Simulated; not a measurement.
Functionals compared on the (11-21) surface of beta Ge3N4 in its 1x1 cell (cut with top plane 2 Ge, bottom plane 2 Ge), outermost plane spacing 0.19 Å in the ideal cut (in the relaxation 2 Ge–Ge, 2 Ge–N bonds formed; N ended outermost), in the program (plane waves, PAW). The structure was relaxed with PBE; the other rows are single points on it, each with its references at the same level. Cutoff 420 eV (500 eV for r2SCAN).

Slab: 70 atoms, Ge30N40, 11.8 Å thick at the start; k 3x3x1, smearing 0.025 eV, dipole-corrected; all atoms relaxed; held to the start's symmetry, so lower structures may exist; no spin, no spin-orbit, no U. These notes are the PBE run's.

```tsv
functional	surface energy (J/m²)	ionisation potential (eV)	gap of the slab on its k-mesh (eV)	highest filled level below the top vacuum level (eV)	rough cost of the single point
PBE	1.96	5.85	0.66	5.53	–
LDA	2.30	6.15	0.64	5.86	around 9 core-minutes (rough)
PBEsol	2.12	5.89	0.66	5.60	around 9 core-minutes (rough)
RPBE	1.79	5.73	0.69	5.39	very roughly 9 core-minutes
r2SCAN	2.27	6.13	0.92	5.73	around 16 core-minutes (rough)
```

The program is an electronic-structure code.
